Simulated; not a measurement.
Start from LaFeAsO (space group P4/nmm, No. 129; non-magnetic).

```
CELL_PARAMETERS angstrom
      3.96641     0.00000     0.00000
      0.00000     3.96641     0.00000
      0.00000     0.00000     8.47636
ATOMIC_POSITIONS crystal
  La 0.00000 0.50000 0.14689
  La 0.50000 0.00000 0.85311
  Fe 0.00000 0.00000 0.50000
  Fe 0.50000 0.50000 0.50000
  As 0.00000 0.50000 0.63898
  As 0.50000 0.00000 0.36102
  O  0.00000 0.00000 0.00000
  O  0.50000 0.50000 0.00000
```

Cartesian axes are those of the cell as printed.

All numbers come from DFT with PBEsol, PAW potentials and a 420 eV plane-wave cutoff, without spin-orbit coupling.

For the base:

The shortest interatomic distance comes out as 2.307 Å.

The change: strain tensor (xx, yy, zz, yz, xz, xy) = (+1.21, +0.94, +0.56, −0.42, +0.45, +1.19) %, atoms relaxed at fixed cell.

Task: How does this affect the shortest interatomic distance and energy relative to the base?

Result: The shortest interatomic distance grows by 0.008 Å (2.307 Å → 2.315 Å); the energy rises by 6.7 meV/atom.

Without a gap, meshes like the base's 10×10×5 leave anisotropic stresses uncertain by several tenths of a GPa, and small strain energies with them. No phonon test of stability was made. Starting moments died away, wholly or in part, for the base; another magnetic solution may exist. No Hubbard U is applied and the magnetic state is the run's own (LaFeAsO not spin-polarised; LaFeAsO non-magnetic); other magnetic orders, which need larger cells, were not tried and can change the gap. The base started in P2_1/c and relaxed to P4/nmm at this level. All final runs are without spin polarisation.
